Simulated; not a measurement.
The parent structure is HgI₂ in the 2H-MoS2 type structure (space group P6_3/mmc, No. 194; a = 4.071 Å, c = 13.559 Å; a hypothetical phase, not in the database extracts checked; layered, stacked along the Cartesian z axis).

Method: Kohn–Sham DFT with the PBEsol-D3(BJ) functional, run with PAW and 420 eV plane waves, no SOC, earlier PAW set.

For the base:

The band gap comes out as zero.

Now apply this change: the layers are restacked (one layer a cell, next layer not shifted, start P-6m2; a/√3 is a third of the long diagonal of a hexagonal layer's cell, and shifts in brackets are in units of the in-plane vectors) and relaxed.

Starting cell:

```
CELL_PARAMETERS angstrom
     -2.03558    -3.52573     0.00000
     -2.03558     3.52573     0.00000
      0.00000     0.00000    -6.77959
ATOMIC_POSITIONS crystal
  I  0.66667 0.33333 0.00000
  Hg 0.33333 0.66667 0.72227
  I  0.66667 0.33333 0.44454
```

Task: Predict the new band gap, energy relative to the base and gap character.

Result: The band gap goes from zero to 0.31 eV; the energy increases by 0.05 eV/atom (to 0.01 eV only: unlike meshes or grids); the gap character (in this cell's own zone, which can be folded) is indirect, K → M.

Spin-orbit coupling, missing from the scalar runs, can matter with Hg and I. No phonon test of stability was made. All final runs are without spin polarisation. The zero or small gap of HgI2 can change with the level of theory. Labels are those of the standard path for the cell's own space group.
